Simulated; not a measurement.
Starting structure for a constructed model of the (111) surface of fcc Cu, p(2x2) surface alloy, In on one Cu site of the top plane (bottom of the slab: a bare face, its two planes held).

```
CELL_PARAMETERS angstrom
      5.13360     0.00000     0.00000
     -2.56680     4.44582     0.00000
      0.00000     0.00000    26.50000
ATOMIC_POSITIONS crystal
  Cu 0.16667 0.83333 0.30200
  Cu 0.16667 0.33333 0.30200
  Cu 0.66667 0.83333 0.30200
  Cu 0.66667 0.33333 0.30200
  Cu 0.33333 0.66667 0.38109
  Cu 0.33333 0.16667 0.38109
  Cu 0.83333 0.66667 0.38109
  Cu 0.83333 0.16667 0.38109
  Cu 0.50000 0.50000 0.46017
  Cu 0.50000 0.00000 0.46017
  Cu 0.00000 0.50000 0.46017
  Cu 0.00000 0.00000 0.46017
  Cu 0.66667 0.33333 0.53926
  Cu 0.66667 0.83333 0.53926
  Cu 0.16667 0.33333 0.53926
  Cu 0.16667 0.83333 0.53926
  Cu 0.83333 0.16667 0.61835
  Cu 0.83333 0.66667 0.61835
  Cu 0.33333 0.16667 0.61835
  Cu 0.33333 0.66667 0.61835
  In 0.00000 0.00000 0.69800
  Cu 0.00000 0.50000 0.69800
  Cu 0.50000 0.00000 0.69800
  Cu 0.50000 0.50000 0.69800
```

Calculation: PBE (plane waves to 420 eV, PAW).

Model: 24-atom slab, 10.5 Å thick at the start (thin: gaps and levels are the slab's own), 9x9x1 mesh, Fermi-Dirac 0.1 eV, dipole correction, 8 atoms held, the rest relaxed; held to the start's symmetry, so lower structures may exist; no spin, no spin-orbit, no U. Held atoms (counted from 1): 1, 2, 3, 4, 5, 6, 7, 8.

Q: Which atoms move most when this structure relaxes, how far, and what energy is gained?

A: the energy falls by 0.54 eV. It is one candidate, not shown to be the stable structure of the face. Moves over a fifth of the largest (Å, atoms counted from 1):

```json
[
 {"atom": "In21", "Δx": "0.00", "Δy": "0.00", "Δz": "0.68"}
]
```

Path of the relaxation:

```
step  E − E_final (eV)  largest force component (eV/Å)
----  ----------------  ------------------------------
1                0.541                           2.030
2                0.262                           1.085
3                0.087                           0.583
4                0.010                           0.172
5                0.001                           0.032
6                0.000                           0.006
```
